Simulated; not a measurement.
Consider TiC in the rock salt structure (space group Fm-3m, No. 225; a = 4.333 Å; relaxed with 0.1 eV smearing). Axes: x, y, z lie along the cube axes.

The values are results of PBE (PAW; 420 eV plane waves; no SOC), not measurements.

For the base:

* **Pressure**: 0.0 GPa
* **Band gap**: zero

One thing is altered: the cell is stretched by 3.52 % along x with no lateral relaxation, atoms relaxed at fixed cell.

Problem. What happens to the energy relative to the base?

Solution. The energy rises by 18 meV/atom.

Problem. Predict the new pressure.

Solution. The pressure (mean of the normal stresses, compression positive) goes from zero to -7.5 GPa.

Problem. Estimate the effect on the band gap.

Solution. The band gap is still zero.

The cells carry an imposed strain or load. Stability against distortions was not tested. The final runs are not spin-polarised.
